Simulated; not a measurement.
Starting structure for F on monolayer 1H MoS2, one in a 3x3 cell, started at the site 'over Mo at depth 1.6 Å'.

Host crystal: monolayer 1H MoS2, with a band gap (PBE, scalar-relativistic without spin-orbit coupling).

```
CELL_PARAMETERS angstrom
      9.55396     0.00000     0.00000
     -4.77698     8.27397     0.00000
      0.00000     0.00000    22.50000
ATOMIC_POSITIONS crystal
  Mo 0.11111 0.22222 0.50000
  Mo 0.11111 0.55556 0.50000
  Mo 0.11111 0.88889 0.50000
  Mo 0.44444 0.22222 0.50000
  Mo 0.44444 0.55556 0.50000
  Mo 0.44444 0.88889 0.50000
  Mo 0.77778 0.22222 0.50000
  Mo 0.77778 0.55556 0.50000
  Mo 0.77778 0.88889 0.50000
  S  0.22222 0.11111 0.56945
  S  0.22222 0.44444 0.56945
  S  0.22222 0.77778 0.56945
  S  0.55556 0.11111 0.56945
  S  0.55556 0.44444 0.56945
  S  0.55556 0.77778 0.56945
  S  0.88889 0.11111 0.56945
  S  0.88889 0.44444 0.56945
  S  0.88889 0.77778 0.56945
  S  0.22222 0.11111 0.43055
  S  0.22222 0.44444 0.43055
  S  0.22222 0.77778 0.43055
  S  0.55556 0.11111 0.43055
  S  0.55556 0.44444 0.43055
  S  0.55556 0.77778 0.43055
  S  0.88889 0.11111 0.43055
  S  0.88889 0.44444 0.43055
  S  0.88889 0.77778 0.43055
  F  0.11111 0.22222 0.60412
```

Calculation: PBE (plane waves to 420 eV, PAW).

Slab: 28 atoms; k 2x2x1, smearing 0.01 eV, dipole-corrected; 1 atoms held, the rest relaxed; no symmetry held; spin-polarised, no spin-orbit, no U, no dispersion correction. Held atoms (counted from 1): 5.

Which atoms move most when this structure relaxes, how far, and what energy is gained?

the energy falls by 3.20 eV. The run ends with a moment of 1.0 μB a cell. At the end F is bonded to S. It starts evenly between three S atoms, so the sideways direction of its move is one of several equivalent ones. In PBE it is, or lies within 0.03 eV of, the lowest of the starts that converged. Moves over a fifth of the largest (Å, atoms counted from 1):

| atom | Δx | Δy | Δz |
|---|---|---|---|
| F28 | -1.13 | -1.21 | 0.96 |

Path of the relaxation:

| step | E − E_final (eV) | largest force component (eV/Å) |
|---|---|---|
| 1 | 3.201 | 4.910 |
| 3 | 1.324 | 1.084 |
| 6 | 0.749 | 0.404 |
| 8 | 0.604 | 0.449 |
| 10 | 0.362 | 0.585 |
| 12 | 0.079 | 0.287 |
| 15 | 0.003 | 0.034 |
| 18 | 0.000 | 0.006 |
